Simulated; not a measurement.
Computed with PBE (plane waves to 420 eV, PAW).

Planar average of the electrostatic potential across the slab, in eV from the Fermi level, for F on the 1x1 (111) surface of fcc Al, one in a 2x1 cell, started at the site 'bridge Al-Al (span 2.9 Å)':

(z (Å), V (eV)): (5.30, 3.94); (5.59, 3.94); (5.89, 3.93); (6.18, 3.93); (6.48, 3.92); (6.77, 3.91); (7.07, 3.88); (7.36, 3.82); (7.66, 3.68); (7.95, 3.39); (8.24, 2.78); (8.54, 1.56); (8.83, -0.89); (9.13, -4.75); (9.42, -6.90); (9.72, -7.31); (10.01, -7.17); (10.31, -5.83); (10.60, -2.46); (10.89, -0.49); (11.19, -1.58); (11.48, -5.01); (11.78, -7.02); (12.07, -7.42); (12.37, -7.20); (12.66, -5.69); (12.96, -2.33); (13.25, -0.71); (13.54, -2.28); (13.84, -5.45); (14.13, -7.09); (14.43, -7.36); (14.72, -6.95); (15.02, -5.06); (15.31, -1.93); (15.61, -0.69); (15.90, -1.96); (16.19, -3.72); (16.49, -5.79); (16.78, -7.15); (17.08, -6.96); (17.37, -5.27); (17.67, -3.34); (17.96, -2.38); (18.26, -2.17); (18.55, -1.23); (18.84, 1.08); (19.14, 3.70); (19.43, 4.31); (19.73, 4.49); (20.02, 4.56); (20.32, 4.58); (20.61, 4.58); (20.91, 4.59); (21.20, 4.59); (21.49, 4.59); (21.79, 4.59); (22.08, 4.59); (22.38, 4.59); (22.67, 4.59)

Set-up: 9 atoms, 7.0 Å thick at the start under the adsorbate (thin: gaps and levels are the slab's own); mesh 6x12x1; 0.1 eV smearing; dipole correction on; 4 atoms held, the rest relaxed; start symmetry kept, larger cells not searched; no spin, no spin-orbit, no U, no dispersion correction. At the end it is bonded to 2 Al. In PBE it is, or lies within 0.03 eV of, the lowest of the starts that converged.

Task: The surface cell has an area of 14.15 Å². What dipole along the normal does the step between the two vacuum levels imply?

Result: the top vacuum level lies 0.65 eV above the bottom one; p = −ε₀ A ΔV (ε₀ = 0.005526 e/(V·Å)) gives -0.05 e·Å a cell.
